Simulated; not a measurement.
**MgTe (P6₃/mmc, No. 194, 4 atoms in the cell; start mp-1017510; NiAs type, known as a high-pressure phase of MgTe, here relaxed at zero pressure): properties by level of theory**

```csv
level (code),lattice parameter a (Å),lattice parameter c (Å),cohesive energy (eV/atom)
LDA,4.137,6.743,3.39
PBE,4.232,6.883,2.79
PBE-D3(BJ),4.158,6.780,3.18
```

Caveats: the relaxation could not lower the start's symmetry, so the cell can be a saddle point above a distorted one (LDA, PBE, PBE-D3(BJ)). The program's density-functional and Hartree–Fock values are scalar-relativistic unless marked +SOC, with PAW data made under PBE.

The computed numbers hold no vibrational or temperature effects.

A start named mp-… is a Materials Project structure, which need not be a measured phase.

The program is a first-principles code.
